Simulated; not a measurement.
# Mo, pressure series

Start from Mo in the bcc (W type) structure (space group Im-3m, No. 229; a = 3.151 Å).

Cell and atoms are relaxed at each pressure.

The values are results of r2SCAN (PAW; 500 eV plane waves; no spin-orbit coupling), not measurements.

```tsv
change	shortest interatomic distance	density
base	2.728 Å	10.19 g/cm³
pressure −2 GPa	2.735 Å	10.11 g/cm³
pressure −1 GPa	…	10.15 g/cm³
pressure 1.8 GPa	2.723 Å	10.26 g/cm³
pressure 4.2 GPa	2.715 Å	10.34 g/cm³
pressure 9 GPa	2.700 Å	10.51 g/cm³
pressure 18 GPa	2.676 Å	10.80 g/cm³
pressure 30 GPa	2.647 Å	11.16 g/cm³
pressure 45 GPa	2.616 Å	11.57 g/cm³
pressure 60 GPa	…	11.94 g/cm³
```

Task: What belongs in the blanks?

Result: 
- pressure −1 GPa, shortest interatomic distance: 2.732 Å
- pressure 60 GPa, shortest interatomic distance: 2.588 Å

Load acts through the strain it causes; cell and atoms are relaxed under it. Whether these cells are dynamically stable was not tested. Competing high-pressure phases were not computed. All final runs are without spin polarisation.
